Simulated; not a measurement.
# Carrier properties of AlAs under load (space group F-43m)

Here is the system:

```
AlAs
1.0
    0.00000     2.86552     2.86552
    2.86552     0.00000     2.86552
    2.86552     2.86552     0.00000
Al As
1 1
Cartesian
  0.00000   0.00000   0.00000
  4.29828   4.29828   4.29828
```

The numbers are results of r2SCAN with spin-orbit coupling, rigid bands (plane waves, PAW), not measurements. Condition of this run: hydrostatic pressure -2 GPa (the target of the relaxation). Geometry: cell and atoms relaxed with r2SCAN, then loaded as said.

```yaml
band_gap: 1.76 eV
electron conductivity mass (300 K, dilute): 0.34 mₑ
hole conductivity mass (300 K, dilute): 0.60 mₑ
effective density of states N_c (300 K): 1.7e19 cm⁻³
effective density of states N_v (300 K): 2.5e19 cm⁻³
density_of_states_mass_electrons: 0.78 mₑ
density_of_states_mass_holes: 1.00 mₑ
Seebeck coefficient, n-type 1e19 cm⁻³, 300 K: -267 μV/K
best n-type power factor at 300 K for τ = 10 fs (best axis; densities from 1e16 to 1e21 cm⁻³ tried, whether or not they can be reached): 8.2 μW/(cm·K²) at 1e20 cm⁻³
Seebeck coefficient, p-type 1e19 cm⁻³, 300 K: 304 μV/K
```

Rigid bands; masses and Seebeck coefficients take one relaxation time τ for all states and one kind of carrier; polarons and phonon drag are left out.
